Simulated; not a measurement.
The parent structure is GaSb in the zinc blende structure (space group F-43m, No. 216; a = 6.132 Å).

All numbers come from plane-wave PAW DFT at the r2SCAN level (unnamed code 500 eV), spin-orbit coupling left out.

Before the change:

| Property | Result |
|---|---|
| Pressure | 0.01 GPa |
| Valley order | Γ 0.41 eV; L along ⟨111⟩ 0.68 eV; a point along ⟨100⟩, about 0.9 Å⁻¹ from Γ 1.10 eV |
| Hole mass | 0.023, 0.26, 0.26 mₑ (at Γ) |
| Electron mass | 0.023 mₑ (at Γ) |

Perturbation: every lattice vector is shortened by 2.50 %, atoms relaxed at fixed cell.

Task: What does the calculation give for the pressure after the change?

Result: The pressure grows by 4.84 GPa (0.01 GPa → 4.85 GPa).

Task: How does this affect the valley order?

Result: The valley order (the lowest conduction-band minima on the path, energy above the VBM, named in the base's zone) changes from Γ 0.41 eV; L along ⟨111⟩ 0.68 eV; a point along ⟨100⟩, about 0.9 Å⁻¹ from Γ 1.10 eV to L along ⟨111⟩ 0.86 eV; a point along ⟨100⟩, about 0.9 Å⁻¹ from Γ 0.99 eV; Γ 1.00 eV.

Task: What does the calculation give for the hole mass after the change?

Result: The hole mass (degenerate bands, along [100]) becomes 0.049, 0.23, 0.23 mₑ (at Γ) (base: 0.023, 0.26, 0.26 mₑ (at Γ)).

Task: What does the calculation give for the electron mass after the change?

Result: The electron mass goes from 0.023 mₑ (at Γ) to 1.7 mₑ along k, 0.092 mₑ across (at L).

Spin-orbit coupling, missing from the scalar runs, can matter with Sb. The levels and masses belong to the bands next to the band gap. The cells carry an imposed strain or load. Effective masses come from finite differences of ±0.01 Å⁻¹. Along k means along the line from Γ to the band edge. No phonon test of stability was made.
